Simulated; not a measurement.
Cell and atoms of amorphous Al30O49 on fcc Al (111): The frame is taken from a snapshot of dynamics held at 600 K (mean kinetic temperature of the stretch 737 K), run with the CHGNet potential and a short-range wall. O atoms were pushed apart under 1.9 Å during the dynamics, to hinder bonds among them. The film was packed at a set density and make-up, and crystal atoms are held in the hot stages. The stretch lasted under a few ps.

```yaml
crystal:
  lattice:
    - [8.57429, 0.00000, 0.00000]
    - [0.00000, 9.90074, 0.00000]
    - [0.00000, 0.00000, 20.26694]
  atoms:
    - { symbol: Al, position: [0.12443, 0.22911, 0.01448] }
    - { symbol: Al, position: [0.43116, 0.48947, 0.99206] }
    - { symbol: Al, position: [0.19168, 0.70463, 0.96840] }
    - { symbol: Al, position: [0.33911, 0.94361, 0.98369] }
    - { symbol: Al, position: [0.47639, 0.22081, 0.98576] }
    - { symbol: Al, position: [0.71734, 0.50621, 0.02314] }
    - { symbol: Al, position: [0.52391, 0.71744, 0.01093] }
    - { symbol: Al, position: [0.68939, 0.95520, 0.98144] }
    - { symbol: Al, position: [0.80808, 0.26022, 0.00025] }
    - { symbol: Al, position: [0.03983, 0.48446, 0.02607] }
    - { symbol: Al, position: [0.88670, 0.72031, 0.02931] }
    - { symbol: Al, position: [0.00622, 0.97348, 0.98932] }
    - { symbol: Al, position: [0.16666, 0.08334, 0.12995] }
    - { symbol: Al, position: [0.00000, 0.33333, 0.12995] }
    - { symbol: Al, position: [0.16666, 0.58333, 0.12995] }
    - { symbol: Al, position: [0.00000, 0.83333, 0.12995] }
    - { symbol: Al, position: [0.50000, 0.08334, 0.12995] }
    - { symbol: Al, position: [0.33333, 0.33333, 0.12995] }
    - { symbol: Al, position: [0.50000, 0.58333, 0.12995] }
    - { symbol: Al, position: [0.33333, 0.83333, 0.12995] }
    - { symbol: Al, position: [0.83333, 0.08334, 0.12995] }
    - { symbol: Al, position: [0.66667, 0.33333, 0.12995] }
    - { symbol: Al, position: [0.83333, 0.58333, 0.12995] }
    - { symbol: Al, position: [0.66667, 0.83333, 0.12995] }
    - { symbol: Al, position: [0.00000, 0.00000, 0.24509] }
    - { symbol: Al, position: [0.16666, 0.25000, 0.24509] }
    - { symbol: Al, position: [0.00000, 0.50000, 0.24509] }
    - { symbol: Al, position: [0.16666, 0.75001, 0.24509] }
    - { symbol: Al, position: [0.33333, 0.00000, 0.24509] }
    - { symbol: Al, position: [0.50000, 0.25000, 0.24509] }
    - { symbol: Al, position: [0.33333, 0.50000, 0.24509] }
    - { symbol: Al, position: [0.50000, 0.75001, 0.24509] }
    - { symbol: Al, position: [0.66667, 0.00000, 0.24509] }
    - { symbol: Al, position: [0.83333, 0.25000, 0.24509] }
    - { symbol: Al, position: [0.66667, 0.50000, 0.24509] }
    - { symbol: Al, position: [0.83333, 0.75001, 0.24509] }
    - { symbol: Al, position: [0.92349, 0.14592, 0.36191] }
    - { symbol: Al, position: [0.13842, 0.36812, 0.38923] }
    - { symbol: Al, position: [0.91133, 0.69376, 0.42633] }
    - { symbol: Al, position: [0.14667, 0.94768, 0.42965] }
    - { symbol: Al, position: [0.31473, 0.12418, 0.35068] }
    - { symbol: Al, position: [0.43540, 0.37488, 0.35889] }
    - { symbol: Al, position: [0.22256, 0.64265, 0.35856] }
    - { symbol: Al, position: [0.42150, 0.80630, 0.38489] }
    - { symbol: Al, position: [0.60183, 0.12947, 0.36072] }
    - { symbol: Al, position: [0.76485, 0.43790, 0.35445] }
    - { symbol: Al, position: [0.51160, 0.57880, 0.42325] }
    - { symbol: Al, position: [0.70306, 0.87612, 0.37016] }
    - { symbol: Al, position: [0.28719, 0.56411, 0.74648] }
    - { symbol: Al, position: [0.87350, 0.19474, 0.72381] }
    - { symbol: Al, position: [0.43571, 0.90064, 0.62562] }
    - { symbol: Al, position: [0.59965, 0.10492, 0.67271] }
    - { symbol: Al, position: [0.97743, 0.77177, 0.73459] }
    - { symbol: Al, position: [0.07756, 0.31165, 0.82616] }
    - { symbol: Al, position: [0.10640, 0.02097, 0.78985] }
    - { symbol: Al, position: [0.32096, 0.01919, 0.51889] }
    - { symbol: Al, position: [0.06756, 0.49006, 0.50634] }
    - { symbol: Al, position: [0.00001, 0.46654, 0.66890] }
    - { symbol: Al, position: [0.08413, 0.00515, 0.63984] }
    - { symbol: Al, position: [0.37350, 0.79409, 0.79647] }
    - { symbol: Al, position: [0.90290, 0.53926, 0.91965] }
    - { symbol: Al, position: [0.36684, 0.59632, 0.57752] }
    - { symbol: Al, position: [0.45399, 0.04552, 0.84486] }
    - { symbol: Al, position: [0.50553, 0.34928, 0.76086] }
    - { symbol: Al, position: [0.93499, 0.78233, 0.88574] }
    - { symbol: Al, position: [0.82200, 0.49393, 0.79600] }
    - { symbol: Al, position: [0.34771, 0.31410, 0.86420] }
    - { symbol: Al, position: [0.35780, 0.31237, 0.50069] }
    - { symbol: Al, position: [0.88947, 0.98059, 0.49854] }
    - { symbol: Al, position: [0.67691, 0.29002, 0.46143] }
    - { symbol: Al, position: [0.59790, 0.82000, 0.49356] }
    - { symbol: Al, position: [0.72683, 0.90055, 0.61769] }
    - { symbol: Al, position: [0.89702, 0.25771, 0.57859] }
    - { symbol: Al, position: [0.63488, 0.63143, 0.70376] }
    - { symbol: Al, position: [0.59708, 0.35390, 0.60662] }
    - { symbol: Al, position: [0.72071, 0.89212, 0.77780] }
    - { symbol: Al, position: [0.27394, 0.28940, 0.64123] }
    - { symbol: Al, position: [0.73150, 0.58843, 0.55162] }
    - { symbol: O, position: [0.00155, 0.15785, 0.78974] }
    - { symbol: O, position: [0.19666, 0.61097, 0.52608] }
    - { symbol: O, position: [0.79152, 0.16035, 0.51566] }
    - { symbol: O, position: [0.65898, 0.52697, 0.62834] }
    - { symbol: O, position: [0.71582, 0.94487, 0.45134] }
    - { symbol: O, position: [0.15016, 0.87526, 0.93937] }
    - { symbol: O, position: [0.46882, 0.64734, 0.76114] }
    - { symbol: O, position: [0.97391, 0.42468, 0.58802] }
    - { symbol: O, position: [0.00039, 0.83482, 0.47095] }
    - { symbol: O, position: [0.07810, 0.18246, 0.64805] }
    - { symbol: O, position: [0.90285, 0.97659, 0.59145] }
    - { symbol: O, position: [0.93304, 0.36818, 0.73783] }
    - { symbol: O, position: [0.79012, 0.64259, 0.86367] }
    - { symbol: O, position: [0.51652, 0.87189, 0.94757] }
    - { symbol: O, position: [0.39677, 0.42443, 0.59440] }
    - { symbol: O, position: [0.37417, 0.09819, 0.92484] }
    - { symbol: O, position: [0.43022, 0.70043, 0.64209] }
    - { symbol: O, position: [0.16225, 0.69726, 0.76627] }
    - { symbol: O, position: [0.75153, 0.81108, 0.70482] }
    - { symbol: O, position: [0.37631, 0.62639, 0.94522] }
    - { symbol: O, position: [0.06290, 0.92590, 0.71561] }
    - { symbol: O, position: [0.34005, 0.17901, 0.56376] }
    - { symbol: O, position: [0.72113, 0.07498, 0.74094] }
    - { symbol: O, position: [0.49821, 0.94152, 0.54065] }
    - { symbol: O, position: [0.75387, 0.24491, 0.64868] }
    - { symbol: O, position: [0.31311, 0.41419, 0.79018] }
    - { symbol: O, position: [0.06953, 0.63793, 0.89411] }
    - { symbol: O, position: [0.46377, 0.36623, 0.92660] }
    - { symbol: O, position: [0.89338, 0.57751, 0.49544] }
    - { symbol: O, position: [0.28367, 0.94743, 0.82249] }
    - { symbol: O, position: [0.52540, 0.61002, 0.51796] }
    - { symbol: O, position: [0.93743, 0.31445, 0.39456] }
    - { symbol: O, position: [0.46375, 0.26938, 0.68413] }
    - { symbol: O, position: [0.75899, 0.77739, 0.55126] }
    - { symbol: O, position: [0.09803, 0.54901, 0.40841] }
    - { symbol: O, position: [0.68360, 0.12912, 0.96434] }
    - { symbol: O, position: [0.15118, 0.34113, 0.48020] }
    - { symbol: O, position: [0.54241, 0.89117, 0.81505] }
    - { symbol: O, position: [0.84030, 0.92191, 0.91930] }
    - { symbol: O, position: [0.64094, 0.47173, 0.74726] }
    - { symbol: O, position: [0.71223, 0.39341, 0.53411] }
    - { symbol: O, position: [0.52070, 0.21307, 0.82363] }
    - { symbol: O, position: [0.02002, 0.07805, 0.44097] }
    - { symbol: O, position: [0.32202, 0.79889, 0.02891] }
    - { symbol: O, position: [0.23445, 0.93443, 0.59491] }
    - { symbol: O, position: [0.89982, 0.60281, 0.72288] }
    - { symbol: O, position: [0.19653, 0.45741, 0.68041] }
    - { symbol: O, position: [0.92124, 0.86897, 0.80594] }
    - { symbol: O, position: [0.88084, 0.38611, 0.86097] }
```

The numbers are results of PBE, scalar-relativistic without spin-orbit coupling (plane waves to 420 eV, PAW), not measurements. Sampling: a 2×2×1 Γ-centred mesh; Fermi-Dirac width 0.1 eV; no spin polarisation.

What static pressure (without the ions' kinetic part) does the frame have on this sampling and cutoff?

4.41 GPa

Give the DFT forces beside those of the CHGNet potential, and the mean absolute difference of the components.


```tsv
atom	Fx	Fy	Fz	Fx CHGNet	Fy CHGNet	Fz CHGNet
Al1	0.18	-0.40	0.09	-0.14	-0.27	0.08
Al2	-1.03	-2.20	0.47	-0.27	-1.84	0.49
Al3	-0.43	-1.53	-0.24	-0.40	-0.72	-0.21
Al4	-0.02	3.06	-1.78	0.03	2.25	-1.55
Al5	0.37	-1.33	0.17	0.08	-0.81	-0.29
Al6	-0.06	-0.47	0.04	-0.13	-0.30	-0.14
Al7	-0.15	1.71	-0.92	-0.71	1.27	-0.89
Al8	0.11	-0.81	-0.11	0.34	-0.55	0.09
Al9	0.46	-0.84	0.39	0.59	-0.40	0.34
Al10	0.68	-0.54	0.26	0.40	-0.18	-0.03
Al11	-0.45	0.80	-0.52	0.08	0.63	-0.43
Al12	-0.28	0.15	0.30	-0.45	-0.03	-0.43
Al13	-0.03	-0.15	-0.22	0.00	-0.12	-0.02
Al14	-0.11	-0.39	0.32	-0.19	-0.24	0.34
Al15	0.43	0.14	0.54	0.12	0.15	0.49
Al16	0.26	0.64	0.49	0.17	0.36	0.51
Al17	-0.06	-0.12	-0.65	-0.05	0.00	0.04
Al18	0.11	0.07	-0.69	0.03	-0.02	-0.22
Al19	-0.16	-0.29	0.06	-0.02	-0.16	0.09
Al20	-0.16	-0.15	-0.62	-0.15	0.00	-0.19
Al21	-0.11	0.02	-0.33	0.05	0.01	-0.07
Al22	-0.08	-0.21	-0.22	-0.01	-0.12	0.03
Al23	0.14	-0.41	1.65	0.15	-0.25	1.28
Al24	-0.06	0.26	-0.54	0.06	0.05	-0.09
Al25	0.01	-0.05	0.36	0.01	0.01	0.20
Al26	-0.17	0.19	0.15	-0.03	0.12	0.02
Al27	0.12	0.15	0.04	0.02	0.00	-0.19
Al28	-0.17	0.23	-0.25	-0.12	0.23	-0.26
Al29	0.08	-0.82	-0.75	0.13	-0.52	-0.62
Al30	0.02	-0.11	-0.19	0.12	-0.07	-0.25
Al31	-0.14	0.17	0.07	-0.06	0.05	-0.03
Al32	0.01	0.03	0.60	0.04	0.04	0.23
Al33	-0.06	-0.14	-0.05	0.03	-0.07	-0.01
Al34	-0.24	0.10	-0.45	-0.16	0.02	-0.28
Al35	-0.52	0.45	-0.78	-0.25	0.19	-0.69
Al36	-0.07	0.02	0.47	0.00	0.02	0.08
Al37	0.46	-0.57	0.79	0.22	-0.57	0.18
Al38	-0.54	-0.09	-0.25	0.23	0.02	0.04
Al39	0.63	-0.48	0.14	0.53	-0.35	-0.11
Al40	1.14	-2.29	-0.97	0.82	-1.83	-0.70
Al41	-0.90	0.32	0.71	-0.78	0.11	0.61
Al42	0.41	-0.26	-0.32	0.01	-0.19	-0.11
Al43	0.41	-0.46	-0.76	0.07	-0.29	-0.60
Al44	-0.62	1.47	-0.74	-0.21	1.20	-0.31
Al45	0.81	0.46	-0.26	0.56	0.30	-0.39
Al46	0.86	-0.62	0.91	0.33	-0.49	0.87
Al47	0.60	0.16	0.88	0.42	0.02	0.72
Al48	0.76	-0.77	-1.32	0.58	-0.42	-0.94
Al49	-1.14	0.17	-1.60	-0.91	-0.13	-1.02
Al50	0.26	0.88	-0.47	-0.08	0.54	-0.65
Al51	-1.99	-0.89	1.42	-0.87	-1.23	0.58
Al52	-2.13	-0.64	-0.76	-0.39	0.42	-0.41
Al53	0.95	-2.10	0.44	0.51	-1.59	0.12
Al54	-2.27	0.03	1.14	-2.10	0.15	0.48
Al55	2.31	-4.06	0.25	1.57	-3.30	0.33
Al56	-0.37	0.35	0.56	-0.31	0.37	0.54
Al57	-0.48	1.62	0.07	-0.40	0.72	0.56
Al58	-1.36	1.49	1.97	-0.85	1.26	1.33
Al59	-0.05	-0.96	-1.95	-0.56	-0.46	-1.14
Al60	-0.96	-0.17	-0.92	-1.05	-0.55	-0.53
Al61	-0.22	-1.61	0.08	-0.23	-1.08	-0.26
Al62	-1.22	0.86	-1.82	-1.33	0.66	-1.25
Al63	-0.59	0.48	1.13	-0.28	0.25	0.50
Al64	-0.45	-1.75	0.52	-0.02	-1.25	0.50
Al65	-0.10	-0.75	-0.21	-0.15	-0.60	-0.49
Al66	-0.32	0.86	-0.68	-0.28	0.36	-0.61
Al67	-1.24	-1.65	0.84	-0.95	-1.19	0.05
Al68	0.02	-0.27	-0.43	0.27	-0.13	0.08
Al69	-0.55	1.55	-0.58	-0.33	1.35	0.14
Al70	0.15	-0.95	0.83	0.33	-0.67	1.04
Al71	-0.24	-0.48	-0.87	-0.08	-0.60	-0.12
Al72	1.13	-0.62	-0.18	0.28	-0.49	0.39
Al73	-1.40	-0.96	-1.40	-1.06	-0.69	-0.95
Al74	-0.82	-0.02	-2.03	-0.68	-0.41	-1.31
Al75	-0.33	1.63	0.19	-0.33	0.75	0.60
Al76	0.57	3.00	1.02	-0.03	2.16	0.88
Al77	0.35	-0.12	-1.04	0.20	0.30	-0.72
Al78	-0.19	-0.79	-1.41	0.16	-0.46	-0.84
O79	-1.24	1.16	0.71	-1.16	1.18	0.74
O80	2.68	0.45	2.64	2.46	0.67	2.00
O81	1.22	0.44	0.50	0.47	0.40	-0.36
O82	1.28	1.26	1.76	0.86	0.91	1.07
O83	0.40	-0.13	0.54	0.11	-0.08	0.60
O84	-0.02	0.78	-0.18	0.06	0.53	0.15
O85	-0.93	1.73	0.98	-0.48	1.12	0.64
O86	0.69	-0.89	-0.15	0.34	-0.60	-0.38
O87	0.76	-0.11	-0.93	0.58	-0.08	-0.49
O88	-0.68	1.47	-0.09	-0.26	1.05	0.02
O89	1.99	0.65	0.67	1.32	0.05	0.36
O90	0.10	-0.80	0.39	0.09	-0.57	0.34
O91	-0.17	-0.39	-1.83	-0.20	-0.32	-0.78
O92	0.89	0.14	0.93	0.65	0.02	0.63
O93	-0.48	-2.30	-1.18	-0.17	-1.63	-1.06
O94	0.54	0.21	0.15	0.31	-0.24	0.39
O95	0.26	1.86	-0.03	0.01	1.29	-0.23
O96	1.57	0.52	0.01	1.58	0.63	0.09
O97	-0.16	-2.00	-1.63	0.22	-1.17	-1.76
O98	-0.24	0.92	-0.38	-0.07	0.73	-0.65
O99	0.76	1.64	-1.75	0.89	1.24	-1.07
O100	-0.54	1.35	0.56	-0.66	0.66	-0.13
O101	1.14	-0.63	1.28	0.57	-0.34	1.00
O102	0.25	-1.01	0.65	0.17	-0.25	-0.13
O103	0.12	-0.09	-0.21	0.01	-0.16	-0.23
O104	2.14	-0.21	0.24	1.47	0.15	0.19
O105	0.66	1.03	0.35	0.62	0.77	0.93
O106	0.52	0.24	1.20	0.64	0.42	0.99
O107	-1.43	0.50	-0.36	-1.22	0.59	-0.45
O108	-2.33	0.63	-0.59	-1.57	0.64	-0.46
O109	0.99	1.16	-1.20	0.61	0.75	-0.73
O110	-1.15	1.14	-0.81	-0.57	0.57	-0.24
O111	0.88	-0.47	-0.03	0.39	-0.56	-0.07
O112	-1.80	-0.78	1.14	-1.19	-0.36	0.75
O113	-1.22	0.18	0.12	-0.95	0.11	0.30
O114	-1.26	1.97	0.25	-0.85	1.13	-0.18
O115	1.33	-1.02	0.65	0.70	-0.81	-0.12
O116	1.58	0.33	0.32	0.92	0.08	0.06
O117	0.27	0.79	1.41	0.32	0.59	1.34
O118	1.75	-1.23	1.91	1.27	-0.23	1.07
O119	-0.42	-0.53	0.27	-0.23	-0.27	-0.20
O120	-1.21	1.29	-1.26	-0.94	0.61	-0.44
O121	-2.01	0.89	-0.56	-1.67	1.03	-0.20
O122	-0.17	-1.07	2.84	-0.07	-1.26	1.56
O123	0.52	-0.02	-0.08	0.48	-0.11	-0.14
O124	-0.04	0.15	-0.61	-0.11	-0.08	-0.29
O125	1.29	0.16	0.30	1.12	0.07	0.26
O126	-0.33	-0.16	1.10	-0.02	0.11	0.65
O127	1.51	0.52	-0.10	1.07	0.31	0.13
```
(forces in eV/Å)
Mean absolute difference 0.298 eV/Å against an r.m.s. DFT component of 0.96 eV/Å.
